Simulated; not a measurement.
For SiO2 (P4₁2₁2, No. 92), LDA (plane waves, PAW) gives:

```
Quantity                        Value
---------------------  --------------
lattice parameter a           4.944 Å
c axis length                 6.871 Å
cohesive energy          7.42 eV/atom
enthalpy of formation  -3.109 eV/atom
```

**Question.** What does r²SCAN+rVV10 (PAW) give for the same quantities?

**Answer.** 
- lattice constant a: 4.898 Å (shrinks by 0.9 %)
- lattice parameter c: 6.748 Å (drops by 1.8 %)
- cohesive energy: 6.54 eV/atom (decreases by 0.88 eV/atom)
- formation enthalpy: -3.039 eV/atom (moves by +0.070 eV/atom)

Changes are worked out from the printed values.

Unless a cell is named, each level is at its own relaxed cell (LDA 14.01, r²SCAN+rVV10 13.49 Å³/atom).

The program's density-functional and Hartree–Fock values are scalar-relativistic unless marked +SOC, with PAW data made under PBE.
